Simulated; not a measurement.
Terminations of the (100) face of zinc-blende AlAs against the chemical potential of As. Δμ(As) runs from -0.97 eV (Al-rich) to 0 (As-rich), a span set by the bulk's formation energy; reservoirs: fcc Al, rhombohedral As. Values are surface energies in J/m², without vibrational terms. Labels give the top and bottom planes; other terminations than these are not in the comparison. The slabs are relaxed in 1×1 cells, which leave no room for the dimer reconstructions that lower the energy of the real face.

Method: PBE (plane waves to 420 eV, PAW).

| Δμ(As) (eV) | As / As (excess 1 As) | Al / Al (excess 1 Al) |
|---|---|---|
| -0.97 | 2.03 | 1.85 |
| -0.78 | 1.93 | 1.94 |
| -0.58 | 1.84 | 2.04 |
| -0.39 | 1.74 | 2.13 |
| -0.19 | 1.65 | 2.23 |
| 0.00 | 1.55 | 2.32 |
